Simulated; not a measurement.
Structure of liquid or glassy (it is in mid-quench) carbon (C192) (periodic cell): The frame is taken from the quench, at a set temperature of 2025 K (mean kinetic temperature of the ramp that ends there 2444 K), run with the CHGNet potential and a short-range wall. The volume is set by the preparation, not predicted. It is a model cell: composition and starting density were chosen by hand, and all elements were melted together. Levels lie close to the Fermi energy in this frame, and no moments were tried. The stretch lasted under a few ps.

```xyz
192
Lattice="11.7574 0.0000 0.0000 0.0000 11.7574 0.0000 0.0000 0.0000 11.7574" Properties=species:S:1:pos:R:3 pbc="T T T"
C      6.3096     5.4101     8.6330
C      4.1270     0.1864     9.3407
C     11.5915     8.9118     4.6977
C      9.5004     5.8393     7.8534
C     10.9794     3.9540     6.8772
C      0.9196     9.9418     4.6229
C      5.2896     4.2923     8.2016
C      7.2096     8.0191     0.2106
C      4.8466     0.5171    10.4855
C      2.1801     0.9549     4.2399
C      6.7334    10.0070     1.8205
C      2.8001    10.2332     2.5249
C      6.9135    11.0779    10.4103
C      9.2787     9.6352     6.6184
C      4.7688     6.8458     2.5187
C      2.3900     3.2226     3.5506
C      5.9616     7.3717     0.6566
C      1.6243     7.4699     2.1671
C      5.6483     1.5726    11.3741
C      5.4423     1.0482     5.7290
C      1.8313     0.1922     5.4310
C      8.1914    10.3112     7.3545
C      4.0790     4.1255     6.1501
C      9.9789     6.2730     3.4583
C      2.8544     4.4855     4.0248
C     11.3203    11.2622     1.9118
C      7.0653    11.1928     2.3798
C      6.4105     3.8941     6.2377
C      4.4763     5.5674     1.6134
C      4.0933     0.6754     5.3142
C      9.6336     9.5604     3.0127
C      6.2800     1.6038     4.8866
C      1.9793     1.3056    10.0764
C      5.2061     8.8632     5.7676
C     11.1669     9.3308    11.6274
C      9.0178     6.7349     4.3583
C      2.6539     5.6393     0.0023
C      0.1970    10.5794    11.3212
C     10.7151     7.2436    11.2091
C      7.1145     3.6751     0.6396
C      0.1448    11.4306    10.2085
C      6.6162     2.4194    11.3273
C      7.5046     2.2707    10.0684
C      9.3721     4.1491    10.5944
C      7.8809     6.0436     4.0422
C     10.1647     9.4903     7.5862
C      5.5125    11.2461    10.9718
C      0.2202     7.7365     7.8524
C      7.0585     9.3947     0.4789
C      3.8308    11.5625     2.6761
C      4.6339     8.2094     6.8137
C      5.0077     7.2173     7.8688
C     10.9239     5.4525     7.4887
C     10.1642    10.1733     5.3350
C      1.9971     1.1514     1.4503
C      8.3970    11.0208     8.5262
C      9.3727     5.4245    10.9312
C      8.6680     4.7371     8.0407
C      1.3711     3.0155     2.3737
C      5.9606     1.2299     3.5071
C      4.2874     3.5148     0.3503
C      7.5554     5.0688     2.9098
C      9.9757     2.0881     5.6078
C      6.2957     6.4641     7.5353
C      2.0652     6.1122     2.4384
C     11.2891     1.8167     5.1392
C      4.6255     4.3788    10.8853
C      4.2190     7.0767     3.7681
C      6.4854     2.0888     7.6332
C     11.7150     8.1480    11.1920
C     11.0202     0.5869     4.1014
C      2.8863     2.2123    10.5201
C      3.3331     3.0800     9.4178
C      2.5253     6.9961     5.9599
C      3.6240     9.0898     7.1329
C     11.3006     6.6930     3.3800
C      1.1820     8.7267     7.5650
C      2.5243    10.8193     8.1319
C      5.6243     1.1121     7.1472
C     10.6620    10.0884     8.7465
C     10.4613     8.0669     7.8409
C      8.5588     3.5255     6.9927
C      5.3670     6.1034     0.4789
C      6.9516     5.8699     5.1932
C      0.2990     6.3604     7.1074
C      6.9664    10.5135     6.7836
C     10.6584     0.4226     9.7458
C      5.3277     9.5710     3.6562
C      4.6018    11.2061     8.0630
C      9.8662     1.8898     2.0019
C      1.2404     7.4819    11.6956
C      5.8013     9.1380     2.4615
C      2.6897     0.3355     8.8318
C     10.0738     1.5654    10.4179
C      5.7475     6.0561     9.7126
C      3.6302    10.3745     7.7499
C      2.6202     9.4883     1.0829
C      9.8565    11.2440     8.9349
C      3.9311     8.7476    10.9049
C      6.9575     4.9065    11.4604
C      2.4678     8.3189     6.7679
C     10.3320    10.0916     1.9997
C      3.1203     6.6442     4.5707
C      1.7198     4.5226     6.4808
C      5.7093     5.3559    11.0040
C     11.1148    11.2096     4.9783
C      5.3097     1.1651     1.0076
C      4.7486     3.8252     9.4239
C      0.7383     2.5385     5.5307
C      9.7600     3.0495     6.6515
C      8.7253     4.6485     2.2026
C      8.2472     0.0827     1.7381
C      9.4323     7.7539     0.0089
C      0.3713     5.3203    10.5261
C      9.7831     5.0298     2.8892
C      7.6386     4.5042     8.8179
C      1.5228     8.1794     3.3711
C      6.5519     4.6198     5.1944
C      1.3702     0.4204    10.8566
C      8.0551     7.6514     7.0757
C      0.8330    11.0874     5.4388
C      1.0838     4.0230     9.9800
C      9.4213     7.1606     7.7364
C      2.9467     5.5024     1.3390
C      5.6052     7.7758     1.9420
C      8.5364     3.4949     1.0658
C      5.8654     3.4807     2.0000
C      4.1712     4.1958     4.7057
C      6.2993    10.4417     4.4617
C     10.6721     5.9026    10.7987
C      7.1751    11.7108     8.8554
C      5.2312     3.9273     6.9154
C      1.8526     2.4064     4.4303
C      9.3416     8.0830     5.0738
C      9.5175     0.6661     3.8870
C      2.4648     3.9888    10.0071
C      0.0066     3.2533     2.2567
C      6.3063     4.3487     3.0292
C      2.9151     3.7766     6.8274
C      4.8242     8.5707     4.4527
C      7.1445     6.6460     6.5996
C      1.2135    10.0001     8.1673
C      1.3783     6.2417    11.4157
C      7.4826     1.9057     5.1373
C      5.5923     4.3265     4.1435
C      4.8833     7.1367     9.2914
C      1.5103     0.9725     2.8316
C      0.2667    10.5355     8.7987
C      0.5220     3.5460     6.3673
C      2.4560     5.7475     3.5534
C      1.7768     9.6329     3.5987
C      8.2011     0.0520     0.1519
C      4.5661    11.6864     1.4482
C      1.5628     5.8287     6.6052
C      3.1199     1.2777     7.6651
C     11.2971     4.6720     2.4781
C      2.0809     8.2820     1.0447
C     11.5651     3.4121     9.8034
C      9.1188     0.9319     2.4210
C      9.0909     2.3529     0.8484
C      3.5591     9.8700     0.0492
C      6.0377    11.3804     7.7948
C      3.0482     2.9967     0.3842
C      5.8116     1.9658     2.1425
C      6.3728    10.0007     5.8149
C      0.2636     7.8785     3.9085
C      2.9349     2.7171     7.7605
C      6.5952    11.5848     3.5960
C      9.0611     1.3931    11.4521
C     10.2125     9.1932     4.4093
C     10.5308     3.0824    10.6790
C     10.0363     9.0274     0.6361
C      2.8537     0.8007     6.1928
C      2.0877     2.4058     1.1204
C      3.6383     0.5718     3.9483
C      0.3995     5.5826     2.9015
C      8.2421     7.4111    11.4791
C     11.7545    11.3440     0.6486
C      8.1103     3.5985     9.8933
C      8.0300     5.9382    11.3499
C      4.5118     4.1258     1.6388
C      7.7134    10.4830    11.4007
C      1.1410     0.3068     0.4776
C      4.5885    10.6680     0.4461
C     11.0909     2.1966     2.5041
C      3.3256     5.0254    10.7551
C      6.9675     1.4380     8.7991
C      7.3461     2.7839     6.5529
C      4.4415     8.2392     9.9885
C      8.9141     1.3929     4.9494
C      0.1726     0.7064     2.7861
C      8.6077     8.5089     6.1289
```

Level of theory: PBE-D3(BJ), scalar-relativistic without spin-orbit coupling (plane waves to 420 eV, PAW). Sampling: one k-point at (1/4, 1/4, 1/4); Fermi-Dirac width 0.1 eV; no spin polarisation. One k-point is coarse where levels lie close to the Fermi energy, as here: forces can move by some tenths of an eV/Å on a denser mesh.

Q: What static pressure (without the ions' kinetic part) does the frame have on this sampling and cutoff?

A: 8.75 GPa

Q: Which atoms bear the largest forces, and how large is the r.m.s. force component?

A: C150 (16.72 eV/Å along [0.34, -0.27, 0.90]), C65 (13.87 eV/Å along [-0.43, 0.06, -0.90]), C165 (12.81 eV/Å along [-0.46, -0.30, -0.84]), C144 (12.42 eV/Å along [0.88, 0.22, 0.41]), C78 (12.02 eV/Å along [-0.95, 0.02, 0.32]), C113 (11.81 eV/Å along [0.89, 0.44, 0.13]), C46 (10.38 eV/Å along [0.55, -0.73, 0.41]), C64 (9.70 eV/Å along [-0.76, -0.12, 0.64]). The r.m.s. component is 3.28 eV/Å.
